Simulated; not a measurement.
## Response to strain in TiN

The parent structure is TiN in the rock salt structure (space group Fm-3m, No. 225; a = 4.2474 Å; relaxed with 0.1 eV smearing). Axes: x, y, z lie along the cube axes.

Strains are applied to the cell and any free atomic positions relax.

Calculations: plane-wave PAW DFT at the PBE level (unnamed code 420 eV), no SOC, earlier PAW set.

Candidates:
(a) isotropic strain −5.31 %
(b) strain tensor (xx, yy, zz, yz, xz, xy) = (−0.52, +1.59, −0.54, +0.06, +0.63, +0.54) %
(c) uniaxial strain ε_yy = +0.33 %
(d) uniaxial strain ε_zz = −4.01 %
(e) tensor shear ε_xy = +2.74 %

Notes on the quantities. energy relative to the base: free energy F.

Order them by energy relative to the base, highest first.

(a) isotropic strain −5.31 % (+0.250 eV/atom), (d) uniaxial strain ε_zz = −4.01 % (+33 meV/atom), (e) tensor shear ε_xy = +2.74 % (+15 meV/atom), (b) strain tensor (xx, yy, zz, yz, xz, xy) = (−0.52, +1.59, −0.54, +0.06, +0.63, +0.54) % (+5.4 meV/atom), (c) uniaxial strain ε_yy = +0.33 % (+0.2 meV/atom)

Stability against distortions was not tested. All final runs are without spin polarisation. An odd electron count without spin: TiN.
